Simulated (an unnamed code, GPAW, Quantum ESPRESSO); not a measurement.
**Code comparison for LaNi2B2C (I4/mmm, 6 atoms in the cell)**

Self-consistent single point.

```
LaNi2B2C
1.0
   -1.88921     1.88921     4.90920
    1.88921    -1.88921     4.90920
    1.88921     1.88921    -4.90920
La Ni B C
1 2 2 1
Cartesian
  0.00000   0.00000   0.00000
  0.00000   1.88921   2.45460
  1.88921   0.00000   2.45460
  0.00000   0.00000   3.41808
  0.00000   0.00000   6.40031
  0.00000   0.00000   4.90920
```

Shared settings, as the unnamed code writes them: kpoints.mp_grid.grid = 5 5 5; scf.occupations.method = fermi_dirac; scf.occupations.width = 0.1 eV. Potentials and cutoffs stand in the table.

| code | model | pressure (GPa) | largest force (eV/Å) | cutoff |
|---|---|---|---|---|
| unnamed code | LDA (PW92), PAW files made with PBE | -8.83 | 0.160 | default |
| Quantum ESPRESSO | LDA (PZ), GBRV 1.5 ultrasoft (LDA) pseudopotentials | -8.37 | 0.172 | 50 Ry |
| GPAW | LDA (Perdew-Wang 92), GPAW PAW datasets LDA (gpaw-data 1.0.1) | – | 0.155 | 950 eV |

A dash marks a value that a program does not give, or that is left out as unsure.

On the unnamed code's run: spin polarisation is off.

The spread over the programs that give each value: pressure within 0.46 GPa; largest force within 0.017 eV/Å.

The unnamed code's pressure is given at a fixed set of plane waves, as the other plane-wave codes print theirs; with its correction for the finite basis it is -8.71 GPa. The pressure of GPAW is left out: its cutoff lies under the one at which its stress was checked. The same LDA comes in different parametrisations, which differ slightly.

On the base mesh (8 8 8) the same programs gave: the unnamed code pressure -8.85 GPa; Quantum ESPRESSO pressure -8.38 GPa. The largest force falls there to 0.045 eV/Å in the unnamed code and 0.036 eV/Å in GPAW, so most of the force in the table comes from the coarse 5 5 5 mesh, while the pressure hardly depends on it.

The starting cell comes from a database of computed structures (which also holds hypothetical and non-ambient phases and stackings), without a prior relaxation at this level.

Left out of this page: Elk (not drawn, or without a comparable value).

Keys are those of the unnamed code.
